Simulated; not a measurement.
Step 2 of the relaxation of C interstitial in Cu2Mg (Fd-3m), charge 0: positions (Å) and forces (eV/Å). All values below come from PBE, PAW (plane waves to 420 eV). 5×5×5 Γ-centred k-points, no spin polarisation. The relaxation began from host sites. No random moves were made, so the site's symmetry is held. Other starts of this defect can end lower.

```
49
Lattice="0.0000 7.0427 7.0427 7.0427 0.0000 7.0427 7.0427 7.0427 0.0000" Properties=species:S:1:pos:R:3:forces:R:3 pbc="T T T"
Mg     3.4411     3.4940     3.6016   -1.9354    0.0179    1.9348
Mg     5.2895     5.2955     5.3107   -0.0064   -0.0162   -0.0315
Cu     2.6282     0.8668     2.6441   -0.0741   -0.0960    0.0228
Cu     0.8879     0.8915     0.8735    0.0474    0.0269    0.0125
Cu     0.8747     2.6380     2.6424   -0.0332   -0.0199    0.0143
Cu     2.6379     2.6476     0.8768   -0.0075   -0.0011    0.0299
Mg     7.0437     7.0476     3.5209   -0.0055   -0.0152   -0.0103
Mg     8.7984     8.7977     5.2871   -0.0491   -0.0819    0.0491
Cu     6.2010     4.4285     2.6397    1.5138    1.0034    0.3657
Cu     4.4030     4.4285     0.8418   -0.3652    1.0006   -1.5104
Cu     4.4067     6.1736     2.6361   -0.0420    0.0834    0.0420
Cu     6.1705     6.1921     0.8723    0.0393    0.1156   -0.0393
Mg     7.0471     3.5242     7.0383   -0.0076   -0.0214    0.0076
Mg     8.7748     5.2955     8.7960    0.0314   -0.0162    0.0063
Cu     6.1692     0.8915     6.1548   -0.0125    0.0269   -0.0474
Cu     4.3986     0.8668     4.4145   -0.0228   -0.0961    0.0741
Cu     4.4003     2.6380     6.1681   -0.0144   -0.0199    0.0332
Cu     6.1659     2.6476     4.4048   -0.0302   -0.0010    0.0073
Mg    10.5645     7.0476     7.0418    0.0103   -0.0152    0.0055
Mg    12.3218     8.8049     8.8064    0.0058    0.0003   -0.0058
Cu     9.6818     4.4093     6.1527    0.0157    0.0264   -0.0131
Cu     7.9328     4.4093     4.4037    0.0132    0.0264   -0.0156
Cu     7.9240     6.1692     6.1615    0.0113   -0.0039   -0.0114
Cu     9.6840     6.1632     4.4015    0.0102    0.0178   -0.0102
Mg     3.5127     7.0343     7.0387   -0.0494   -0.0133   -0.0345
Mg     5.2918     8.6931     8.7937    0.6785   -2.5561   -0.6791
Cu     2.6411     4.4039     6.1637    0.0013    0.0170   -0.0002
Cu     0.8790     4.4039     4.4016    0.0002    0.0170   -0.0013
Cu     0.8835     6.1685     6.1592   -0.0075   -0.0047    0.0075
Cu     2.6412     6.1621     4.4016   -0.0206    0.0136    0.0206
Mg     7.0630    10.5558     7.0224   -0.0476   -0.0140    0.0477
Mg     8.8109    12.3283     8.8000   -0.0141   -0.0078    0.0095
Cu     6.1603     7.9255     6.1638    0.0092    0.0059    0.0030
Cu     4.4047     7.9161     4.3980    0.0076   -0.0469    0.0072
Cu     4.3869     9.6821     6.1373   -0.0496   -0.0377   -0.1213
Cu     6.1616     9.6831     4.4021   -0.0040    0.0011    0.0333
Mg     7.0468     7.0343    10.5727    0.0345   -0.0133    0.0494
Mg     8.8003     8.8130    12.3279    0.0002    0.0072   -0.0002
Cu     6.1607     4.3992     9.6836    0.0010   -0.0212   -0.0045
Cu     4.4019     4.3992     7.9247    0.0045   -0.0212   -0.0011
Cu     4.3997     6.1587     9.6858   -0.0073    0.0075    0.0073
Cu     6.1624     6.1617     7.9230    0.0057    0.0020   -0.0057
Mg    10.5701    10.5650    10.5580   -0.0027    0.0034    0.0028
Mg    12.3281    12.3283    12.3173   -0.0095   -0.0078    0.0140
Cu     9.6874     7.9161     9.6808   -0.0072   -0.0469   -0.0076
Cu     7.9217     7.9255     7.9251   -0.0030    0.0059   -0.0092
Cu     7.9482     9.6821     9.6985    0.1213   -0.0377    0.0496
Cu     9.6834     9.6831     7.9239   -0.0333    0.0011    0.0040
C      4.7835     3.4078     2.2596    0.2992    0.8058   -0.3015
```

The cell's energy here lies 1.18 eV above the relaxed end, reached after 11 steps.
